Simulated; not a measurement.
Start from Ta$_{2}$O$_{5}$ (space group C2, No. 5; a = 5.924 Å, b = 5.076 Å, c = 5.749 Å, α = 90.00°, β = 117.45°, γ = 90.00°; a cell from a computed database, its experimental status unchecked).

Level of theory: DFT with PBEsol, PAW potentials and a 420 eV plane-wave cutoff, no spin-orbit coupling.

Carriers are added at fixed cell with a uniform background, the atoms are relaxed, and the runs are not spin-polarised; the Fermi–Dirac width is that of 300 K.

One change was made to it. Results:

| quantity | base | after |
|---|---|---|
| gap between the host's bands | 2.40 eV | 2.51 eV |
| gap character | indirect, Γ → V₂ | indirect, Γ → V₂ |
| Fermi level relative to the doped band's edge (positive inside the band; to 0.05 eV) | – | +0.25 eV |

Which change produced these results?
A) holes 5.0×10^21 cm⁻³
B) electrons 7.0×10^21 cm⁻³

A, holes 5.0×10^21 cm⁻³. For comparison, the gap between the host's bands in the other runs: electrons 7.0×10^21 cm⁻³ gives 2.38 eV; holes 7.0×10^21 cm⁻³ gives 2.56 eV.

Carriers are added with a uniform compensating background; total energy and stress of such cells depend on the potential's zero and are not compared; many-body gap narrowing is missing at this level. Spin-orbit coupling, missing from the scalar runs, can matter with Ta. Stability against distortions was not tested.
